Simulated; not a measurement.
```
CELL_PARAMETERS angstrom
      4.17602     0.00000     0.00000
      0.00000     4.17602     0.00000
      0.00000     0.00000    32.79256
ATOMIC_POSITIONS crystal
  Ba 0.00000 0.00000 0.06380
  O  0.50000 0.50000 0.06507
  Sn 0.50000 0.50000 0.12834
  O  0.50000 0.00000 0.12930
  O  0.00000 0.50000 0.12930
  Ba 0.00000 0.00000 0.19197
  O  0.50000 0.50000 0.19230
  Sn 0.50000 0.50000 0.25591
  O  0.50000 0.00000 0.25591
  O  0.00000 0.50000 0.25591
  Ba 0.00000 0.00000 0.31984
  O  0.50000 0.50000 0.31951
  Sn 0.50000 0.50000 0.38347
  O  0.50000 0.00000 0.38252
  O  0.00000 0.50000 0.38252
  Ba 0.00000 0.00000 0.44801
  O  0.50000 0.50000 0.44674
  Sn 0.50000 0.50000 0.51128
  O  0.50000 0.00000 0.50838
  O  0.00000 0.50000 0.50838
  K  0.00000 0.00000 0.57248
  O  0.50000 0.50000 0.57543
  Nb 0.50000 0.50000 0.63369
  O  0.50000 0.00000 0.63527
  O  0.00000 0.50000 0.63527
  K  0.00000 0.00000 0.69509
  O  0.50000 0.50000 0.69575
  Nb 0.50000 0.50000 0.75591
  O  0.50000 0.00000 0.75591
  O  0.00000 0.50000 0.75591
  K  0.00000 0.00000 0.81672
  O  0.50000 0.50000 0.81606
  Nb 0.50000 0.50000 0.87812
  O  0.50000 0.00000 0.87654
  O  0.00000 0.50000 0.87654
  K  0.00000 0.00000 0.93933
  O  0.50000 0.50000 0.93638
  Sn 0.50000 0.50000 0.00053
  O  0.50000 0.00000 0.00343
  O  0.00000 0.50000 0.00343
```

The numbers are results of PBE (plane waves to 420 eV, PAW), not measurements. No spin–orbit coupling; the runs are not spin-polarised. Its k-point mesh 9×9×1, Fermi–Dirac width 0.05 eV.

Question: This cell holds two materials in layers. Name them, and give its gap.

Answer: A (001) superlattice of 4 unit cells of BaSnO3 and 4 of KNbO3 (both in the cubic perovskite type), in-plane lattice that of BaSnO3; the last plane of KNbO3 is replaced by that of BaSnO3, so both interfaces are alike; the cell holds Ba4O24Sn5K4Nb3 (KNbO3 held in this type, which need not be the stable form; untilted and non-polar, as the cell's symmetry holds it, where a distortion can lie lower).
The strain of bulk KNbO3 held on this lattice, in plane and along the normal is +3.72 %, then -1.29 %, the PBE gap of the superlattice by band count is none: Sn4+ in the place of one Nb5+ leaves the cell one electron short of filled valence bands, so that it is metallic at this level and the band offsets is not given, since the middle of a layer isn't like its bulk (the averaged potential bends, or planes rumple or pair).
